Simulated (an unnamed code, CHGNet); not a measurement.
For LiAlO₂ (R-3m, No. 166; start mp-8001; the layered α phase, not the tetragonal γ phase), the machine-learned potential CHGNet 0.3.0 (trained on PBE and PBE+U data) gives:

| Quantity | Value |
|---|---|
| lattice constant a | 2.831 Å |
| lattice parameter c | 14.367 Å |

### Question
What does HSE06 in the unnamed code (PAW) give for the same quantities?

### Answer

- lattice constant a: 2.792 Å (decreases by 1.4 %)
- lattice parameter c: 14.166 Å (decreases by 1.4 %)

Changes are worked out from the printed values.

Unless a cell is named, each level is at its own relaxed cell (CHGNet 0.3.0 8.31, HSE06 7.97 Å³/atom).

Caveats: the relaxation could not lower the start's symmetry, so the cell can be a saddle point above a distorted one (CHGNet 0.3.0, HSE06). The unnamed code's density-functional and Hartree–Fock values are scalar-relativistic unless marked +SOC, with PAW data made under PBE.

A start named mp-… is a Materials Project structure.

The unnamed code is an electronic-structure program.
